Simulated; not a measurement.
A geometry from early in the relaxation of H2S on the (0001) surface of 4H silicon carbide (outer Si closed by OH, outer C by H; a constructed slab, bottom: C), one in a cell of 33 Å², started at the site 'hollow H-H-H #2'.

Host crystal: 4H silicon carbide, with a band gap (PBE, scalar-relativistic without spin-orbit coupling).

```xyz
47
Lattice="6.1882 0.0000 0.0000 -3.0941 5.3591 0.0000 0.0000 0.0000 30.5000" Properties=species:S:1:pos:R:3 pbc="T T T"
C      0.0472     0.0297    10.6265
C     -1.4998     2.7093    10.6265
C      3.1413     0.0297    10.6265
C      1.5942     2.7093    10.6265
Si     1.5942     0.9229    11.2285
Si     0.0472     3.6025    11.2285
Si     4.6883     0.9229    11.2285
Si     3.1412     3.6025    11.2285
C      1.5942     0.9230    13.1298
C      0.0472     3.6026    13.1298
C      4.6883     0.9230    13.1298
C      3.1413     3.6026    13.1298
Si     0.0471     0.0298    13.7632
Si    -1.4999     2.7094    13.7632
Si     3.1412     0.0298    13.7632
Si     1.5942     2.7094    13.7632
C      0.0471     0.0299    15.6577
C     -1.5000     2.7095    15.6577
C      3.1412     0.0299    15.6577
C      1.5941     2.7095    15.6577
Si     0.0470     1.8163    16.2961
Si    -1.5000     4.4959    16.2961
Si     3.1411     1.8163    16.2961
Si     1.5941     4.4959    16.2961
C      0.0401     1.8129    18.1990
C     -1.5070     4.4924    18.1990
C      3.1342     1.8129    18.1990
C      1.5871     4.4924    18.1990
Si     0.0332     0.0227    18.8098
Si    -1.5138     2.7022    18.8098
Si     3.1273     0.0227    18.8098
Si     1.5802     2.7022    18.8098
H      0.0471     0.0296     9.5211
H     -1.4999     2.7092     9.5211
H      3.1412     0.0296     9.5211
H      1.5941     2.7092     9.5211
O     -0.0753    -0.0385    20.4736
O     -1.6224     2.6410    20.4736
O      3.0188    -0.0385    20.4736
O      1.4717     2.6410    20.4736
H      0.6745     0.4012    20.9176
H     -0.8726     3.0808    20.9176
H      3.7686     0.4012    20.9176
H      2.2215     3.0808    20.9176
S      2.2215     1.2944    22.5977
H      3.1515     2.2644    22.6976
H      3.1515     0.3244    22.6976
```

Model: 47-atom slab, 11.4 Å thick at the start with caps and adatoms under the adsorbate (thin: gaps and levels are the slab's own), 4x4x1 mesh, Fermi-Dirac 0.01 eV, dipole correction, one frame; no symmetry held; no spin, no spin-orbit, no U.

**Question.** Which of the free atoms feel forces over three tenths of the largest in PBE with D3(BJ) dispersion run with an electronic-structure code, and what are they? Held atoms (counted from 1): 1, 2, 3, 4, 5, 6, 7, 8, 9, 10, 11, 12, 13, 14, 15, 16, 33, 34, 35, 36.

**Answer.** 

| atom | Fx (eV/Å) | Fy | Fz |
|---|---|---|---|
| S45 | -0.16 | -0.22 | 1.97 |
| O39 | 0.39 | -0.64 | -1.13 |
| O40 | -0.30 | 0.66 | -0.87 |
